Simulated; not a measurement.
Starting geometry of a relaxation of a model of amorphous Hf18O38Ti, as a machine-learned potential (CHGNet) left it. It is a model cell: composition and starting density were chosen by hand, and all elements were melted together.

```yaml
crystal:
  lattice:
    - [9.03469, 0.00000, 0.00000]
    - [0.00000, 9.03469, 0.00000]
    - [0.00000, 0.00000, 9.03469]
  atoms:
    - { symbol: Hf, position: [0.12894, 0.49286, 0.25471] }
    - { symbol: Hf, position: [0.27543, 0.88001, 0.34888] }
    - { symbol: Hf, position: [0.32027, 0.54623, 0.93229] }
    - { symbol: Hf, position: [0.18619, 0.91657, 0.70736] }
    - { symbol: Hf, position: [0.62138, 0.91671, 0.59080] }
    - { symbol: Hf, position: [0.16340, 0.32396, 0.59815] }
    - { symbol: Hf, position: [0.80827, 0.40995, 0.39017] }
    - { symbol: Hf, position: [0.97673, 0.16445, 0.20583] }
    - { symbol: Hf, position: [0.56370, 0.28338, 0.74107] }
    - { symbol: Hf, position: [0.53268, 0.67185, 0.20532] }
    - { symbol: Hf, position: [0.47403, 0.51403, 0.50692] }
    - { symbol: Hf, position: [0.66579, 0.62591, 0.79877] }
    - { symbol: Hf, position: [0.03937, 0.76335, 0.99749] }
    - { symbol: Hf, position: [0.81737, 0.02054, 0.88599] }
    - { symbol: Hf, position: [0.92152, 0.82351, 0.33568] }
    - { symbol: Hf, position: [0.46570, 0.92036, 0.93283] }
    - { symbol: Hf, position: [0.59835, 0.04613, 0.24721] }
    - { symbol: Hf, position: [0.92291, 0.41717, 0.93535] }
    - { symbol: O, position: [0.70074, 0.81052, 0.25874] }
    - { symbol: O, position: [0.41209, 0.90834, 0.71178] }
    - { symbol: O, position: [0.10174, 0.53930, 0.01610] }
    - { symbol: O, position: [0.91000, 0.40359, 0.17365] }
    - { symbol: O, position: [0.70961, 0.11255, 0.70582] }
    - { symbol: O, position: [0.47538, 0.99103, 0.42987] }
    - { symbol: O, position: [0.76601, 0.18496, 0.30396] }
    - { symbol: O, position: [0.85848, 0.64495, 0.92700] }
    - { symbol: O, position: [0.52206, 0.67982, 0.97276] }
    - { symbol: O, position: [0.44675, 0.18224, 0.17240] }
    - { symbol: O, position: [0.62767, 0.68974, 0.58536] }
    - { symbol: O, position: [0.92466, 0.19301, 0.97684] }
    - { symbol: O, position: [0.34902, 0.53004, 0.14994] }
    - { symbol: O, position: [0.27843, 0.33820, 0.87267] }
    - { symbol: O, position: [0.98601, 0.89615, 0.81652] }
    - { symbol: O, position: [0.01869, 0.41414, 0.73662] }
    - { symbol: O, position: [0.12760, 0.73657, 0.21968] }
    - { symbol: O, position: [0.15085, 0.11545, 0.64102] }
    - { symbol: O, position: [0.15091, 0.81075, 0.52089] }
    - { symbol: O, position: [0.40620, 0.29971, 0.58227] }
    - { symbol: O, position: [0.70090, 0.40865, 0.88032] }
    - { symbol: O, position: [0.16659, 0.27847, 0.15975] }
    - { symbol: O, position: [0.09164, 0.01028, 0.31947] }
    - { symbol: O, position: [0.22950, 0.74164, 0.86996] }
    - { symbol: O, position: [0.68608, 0.40261, 0.57751] }
    - { symbol: O, position: [0.81936, 0.92283, 0.49657] }
    - { symbol: O, position: [0.65579, 0.00515, 0.03731] }
    - { symbol: O, position: [0.01755, 0.31044, 0.41827] }
    - { symbol: O, position: [0.24082, 0.01228, 0.96003] }
    - { symbol: O, position: [0.92893, 0.92987, 0.11058] }
    - { symbol: O, position: [0.24943, 0.47903, 0.44510] }
    - { symbol: O, position: [0.92785, 0.60166, 0.38246] }
    - { symbol: O, position: [0.47704, 0.14427, 0.88598] }
    - { symbol: O, position: [0.41884, 0.87545, 0.16032] }
    - { symbol: O, position: [0.41210, 0.70226, 0.39106] }
    - { symbol: O, position: [0.67063, 0.85419, 0.81028] }
    - { symbol: O, position: [0.60776, 0.49149, 0.31688] }
    - { symbol: O, position: [0.46470, 0.52253, 0.74503] }
    - { symbol: Ti, position: [0.30755, 0.19495, 0.02234] }
```

Method: PBE, scalar-relativistic without spin-orbit coupling (plane waves to 420 eV, PAW). Sampling: the zone centre alone; Fermi-Dirac width 0.02 eV; no spin polarisation. The cell may change its shape at fixed volume.

Neighbours within Hf-Hf 3.34 Å, Hf-O 2.60 Å, Hf-Ti 3.23 Å, O-O 1.58 Å, O-Ti 2.49 Å, Ti-Ti 3.12 Å count as bonded. Two cations that share two anions don't count as bonded, nor two that share one unless they lie closer than Hf-Hf 3.25 Å, Hf-Ti 3.15 Å, Ti-Ti 3.04 Å.

Q: What does the relaxation do?

A: The energy falls by 26 meV/atom in 19 steps, and the largest force component goes from 0.39 to 0.020 eV/Å. Self-consistency was reached. Stress components of up to 2.5 GPa stay. Mean coordination at one set of cut-offs (metal atoms count anions alone where O, N, F or Cl are present): Hf 6.22 to 6.39, O 3.08 to 3.16, Ti 5.00 to 5.00.

Q: How do the atoms move (Å, apart from the cell's own change and a common shift)?

A: 
| atom | dx | dy | dz |
|---|---|---|---|
| O32 | 0.83 | 0.06 | 0.18 |
| O41 | 0.54 | 0.50 | 0.00 |
| O44 | 0.14 | -0.23 | 0.53 |
| Hf5 | -0.14 | -0.42 | -0.28 |
| O48 | 0.09 | 0.00 | 0.50 |
| O19 | -0.07 | 0.09 | 0.46 |
| O29 | 0.28 | -0.36 | -0.09 |
| O43 | -0.25 | -0.28 | -0.26 |
| Hf14 | -0.34 | 0.07 | -0.28 |
| O51 | 0.36 | -0.24 | 0.06 |
| O45 | 0.08 | -0.42 | 0.03 |
| O23 | -0.21 | -0.08 | -0.31 |
| O34 | 0.37 | -0.02 | 0.10 |
| Hf15 | 0.06 | -0.12 | 0.36 |
| O56 | -0.19 | 0.29 | -0.16 |
| O39 | 0.04 | -0.02 | -0.34 |
| Ti57 | 0.31 | 0.10 | 0.08 |
| O37 | -0.21 | 0.23 | -0.03 |
| O33 | -0.15 | 0.01 | 0.27 |
| O53 | 0.14 | 0.15 | 0.22 |
| O40 | 0.05 | 0.16 | -0.26 |
| O54 | -0.20 | -0.10 | -0.20 |
| O42 | 0.00 | 0.19 | 0.22 |
| Hf6 | -0.07 | -0.14 | -0.23 |
| Hf4 | -0.20 | 0.11 | 0.13 |
| Hf7 | -0.14 | -0.05 | -0.18 |
| O47 | 0.09 | 0.21 | 0.01 |
| O36 | -0.16 | 0.03 | 0.16 |
| Hf9 | -0.14 | -0.14 | -0.11 |
| O20 | -0.18 | -0.07 | -0.11 |
| O28 | 0.18 | 0.06 | 0.12 |
| Hf13 | -0.13 | 0.06 | 0.16 |
| O30 | -0.15 | -0.07 | -0.13 |
| Hf2 | 0.04 | 0.19 | 0.08 |
| O46 | -0.07 | 0.06 | -0.18 |
| O38 | -0.20 | 0.00 | -0.04 |
| O31 | -0.06 | 0.19 | 0.01 |
| Hf16 | -0.14 | -0.13 | -0.05 |
| O55 | -0.04 | 0.07 | -0.18 |
| Hf8 | 0.17 | -0.05 | -0.08 |
| O24 | 0.03 | 0.16 | 0.02 |
| O25 | 0.11 | -0.05 | -0.10 |
| O26 | -0.09 | -0.06 | 0.10 |
| O35 | -0.01 | 0.06 | 0.13 |
| O22 | -0.05 | -0.02 | -0.13 |
| Hf1 | -0.06 | 0.09 | -0.03 |
| Hf3 | -0.07 | 0.08 | -0.04 |
| Hf18 | -0.02 | -0.10 | -0.04 |
| O21 | -0.06 | 0.08 | -0.01 |
| Hf11 | -0.05 | -0.07 | -0.04 |
| Hf17 | 0.08 | -0.04 | -0.02 |
| O49 | -0.04 | 0.05 | -0.06 |
| O50 | -0.03 | -0.06 | -0.05 |
| Hf10 | -0.02 | 0.06 | 0.04 |
| O52 | -0.03 | 0.00 | 0.06 |
| Hf12 | -0.01 | -0.04 | -0.05 |
| O27 | -0.02 | -0.03 | 0.02 |
